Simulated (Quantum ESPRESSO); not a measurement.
# A self-consistent single point of TiTe (P6_3/mmc, 4 atoms in the cell) with Quantum ESPRESSO

Level of theory: PBEsol, SSSP 1.1.2 efficiency (PBE) pseudopotentials (plane waves; Quantum ESPRESSO).

The input file:

```fortran
&control
 calculation = 'scf'
 prefix = 'scf'
 outdir = './work'
 pseudo_dir = './'
 tprnfor = .true.
 tstress = .true.
/
&system
 ibrav = 4
 A = 3.62759318
 C = 7.21588600
 nat = 4
 ntyp = 2
 ecutwfc = 50
 ecutrho = 400
 occupations = 'smearing'
 smearing = 'cold'
 degauss = 0.019992
 input_dft = 'pbesol'
/
&electrons
 conv_thr = 1.0d-10
/
ATOMIC_SPECIES
Ti    47.8670  ti_pbe_v1.4.uspp.F.UPF
Te   127.6000  Te_pbe_v1.uspp.F.UPF
ATOMIC_POSITIONS crystal
Ti    0.00000000    0.00000000    0.50000000
Ti    0.00000000    0.00000000    0.00000000
Te    0.66666667    0.33333333    0.25000000
Te    0.33333333    0.66666667    0.75000000
K_POINTS automatic
11 11 5  0 0 0
```

Output (repeated stretches shortened):

```
     G-vector sticks info
     --------------------
     sticks:   dense  smooth     PW     G-vecs:    dense   smooth      PW
     Sum        1285     649    199                75027    26569    4287

     bravais-lattice index     =            4
     lattice parameter (alat)  =       6.8552  a.u.
     unit-cell volume          =     554.9502 (a.u.)^3
     number of atoms/cell      =            4
     number of atomic types    =            2
     number of electrons       =        36.00
     number of Kohn-Sham states=           22
     kinetic-energy cutoff     =      50.0000  Ry
     charge density cutoff     =     400.0000  Ry
     scf convergence threshold =      1.0E-10
     mixing beta               =       0.7000
     number of iterations used =            8  plain     mixing
     Exchange-correlation= PBESOL
                           (   1   4  10   8   0   0   0)

     crystal axes: (cart. coord. in units of alat)
               a(1) = (   1.000000   0.000000   0.000000 )
               a(2) = (  -0.500000   0.866025   0.000000 )
               a(3) = (   0.000000   0.000000   1.989166 )

     reciprocal axes: (cart. coord. in units 2 pi/alat)
               b(1) = (  1.000000  0.577350 -0.000000 )
               b(2) = (  0.000000  1.154701  0.000000 )
               b(3) = (  0.000000 -0.000000  0.502723 )

     ./ti_pbe_v1.4.uspp.F.UPF
     Pseudo is Ultrasoft + core correction, Zval = 12.0
     Using radial grid of  851 points,  6 beta functions with:
     Q(r) pseudized with  6 coefficients,  rinner =    1.000   1.000   1.000
                                                       1.000   1.000

     ./Te_pbe_v1.uspp.F.UPF
     Pseudo is Ultrasoft + core correction, Zval =  6.0
     Using radial grid of  891 points,  5 beta functions with:
     Q(r) pseudized with  6 coefficients,  rinner =    1.800   1.800   1.800
                                                       1.800   1.800

     atomic species   valence    mass     pseudopotential
     Ti               12.00    47.86700     Ti( 1.00)
     Te                6.00   127.60000     Te( 1.00)

     24 Sym. Ops., with inversion, found (12 have fractional translation)

   Cartesian axes

     site n.     atom                  positions (alat units)
         1        Ti     tau(   1) = (   0.0000000   0.0000000   0.9945831  )
         2        Ti     tau(   2) = (   0.0000000   0.0000000   0.0000000  )
         3        Te     tau(   3) = (   0.5000000   0.2886751   0.4972916  )
         4        Te     tau(   4) = (  -0.0000000   0.5773503   1.4918747  )

     number of k points=    48  Marzari-Vanderbilt smearing, width (Ry)=  0.0200
                       cart. coord. in units 2pi/alat
        k(    1) = (   0.0000000   0.0000000   0.0000000), wk =   0.0033058
        k(    2) = (   0.0000000   0.0000000   0.1005446), wk =   0.0066116
        k(    3) = (   0.0000000   0.0000000   0.2010893), wk =   0.0066116
   [... 45 lines left out ...]

     Dense  grid:    75027 G-vectors     FFT dimensions: (  45,  45,  90)

     Smooth grid:    26569 G-vectors     FFT dimensions: (  32,  32,  64)

     Initial potential from superposition of free atoms

     starting charge      33.9995, renormalised to      36.0000

     negative rho (up, down):  1.857E-03 0.000E+00

     Self-consistent Calculation

     iteration #  1     ecut=    50.00 Ry     beta= 0.70
     Davidson diagonalization with overlap
     ethr =  1.00E-02,  avg # of iterations =  3.3

     negative rho (up, down):  1.682E-03 0.000E+00

     total energy              =    -290.90111938 Ry
     estimated scf accuracy    <       0.36627360 Ry

     iteration #  2     ecut=    50.00 Ry     beta= 0.70
     Davidson diagonalization with overlap
     ethr =  1.02E-03,  avg # of iterations =  5.2

     negative rho (up, down):  1.094E-03 0.000E+00

     total energy              =    -290.76933378 Ry
     estimated scf accuracy    <       1.56969174 Ry

     iteration #  3     ecut=    50.00 Ry     beta= 0.70
     Davidson diagonalization with overlap
     ethr =  1.02E-03,  avg # of iterations =  4.6

     negative rho (up, down):  1.026E-03 0.000E+00

     total energy              =    -291.07589542 Ry
     estimated scf accuracy    <       0.02731418 Ry

   [... 10 blocks of this kind left out ...]

     iteration # 14     ecut=    50.00 Ry     beta= 0.70
     Davidson diagonalization with overlap
     ethr =  1.32E-12,  avg # of iterations =  3.4

     negative rho (up, down):  9.994E-04 0.000E+00

     total energy              =    -291.07941906 Ry
     estimated scf accuracy    <          1.6E-10 Ry

     iteration # 15     ecut=    50.00 Ry     beta= 0.70
     Davidson diagonalization with overlap
     ethr =  4.39E-13,  avg # of iterations =  4.1

     negative rho (up, down):  9.994E-04 0.000E+00

     End of self-consistent calculation

          k = 0.0000 0.0000 0.0000 (  3337 PWs)   bands (ev):

   -45.1091 -45.1058 -21.4991 -21.4373 -21.3992 -21.3992 -21.3937 -21.3937
    -1.8550  -0.6910   4.9731   9.5569   9.5569   9.7799  10.2823  11.8664
    11.8664  12.0245  12.0245  12.2001  12.2001  12.9296

          k = 0.0000 0.0000 0.1005 (  3325 PWs)   bands (ev):

   -45.1088 -45.1061 -21.4932 -21.4433 -21.3987 -21.3987 -21.3942 -21.3942
    -1.7672  -0.8367   5.3032   8.7372   9.6640   9.6640  11.0489  11.1907
    11.1907  12.0833  12.0833  12.5882  12.5882  13.0077

   [... 46 blocks of this kind left out ...]

     the Fermi energy is    12.0447 ev

!    total energy              =    -291.07941906 Ry
     estimated scf accuracy    <          1.2E-13 Ry
     smearing contrib. (-TS)   =       0.00088362 Ry
     internal energy E=F+TS    =    -291.08030267 Ry

     The total energy is F=E-TS. E is the sum of the following terms:
     one-electron contribution =    -102.17161118 Ry
     hartree contribution      =      65.26302856 Ry
     xc contribution           =     -64.74497490 Ry
     ewald contribution        =    -189.42674515 Ry

     convergence has been achieved in  15 iterations

     negative rho (up, down):  9.994E-04 0.000E+00

     Forces acting on atoms (cartesian axes, Ry/au):

     atom    1 type  1   force =     0.00000000    0.00000000    0.00000000
   [... zero for the other atoms too ...]

     Total force =     0.000000     Total SCF correction =     0.000000

     negative rho (up, down):  9.994E-04 0.000E+00
          total   stress  (Ry/bohr**3)                   (kbar)     P=       -1.54
  -0.00001466  -0.00000000   0.00000000           -2.16       -0.00        0.00
  -0.00000000  -0.00001466   0.00000000           -0.00       -2.16        0.00
  -0.00000000   0.00000000  -0.00000202           -0.00        0.00       -0.30

   JOB DONE.
```

The run converged in 15 iterations.

The starting cell comes from a database of computed structures (which also holds hypothetical and non-ambient phases and stackings), without a prior relaxation at this level. Its lattice was rescaled by a random factor within 2.5 % of one. Spin polarisation is off, so a magnetic state, if there is one, cannot be reached.

Cost on one core of a shared machine: roughly 2 min.
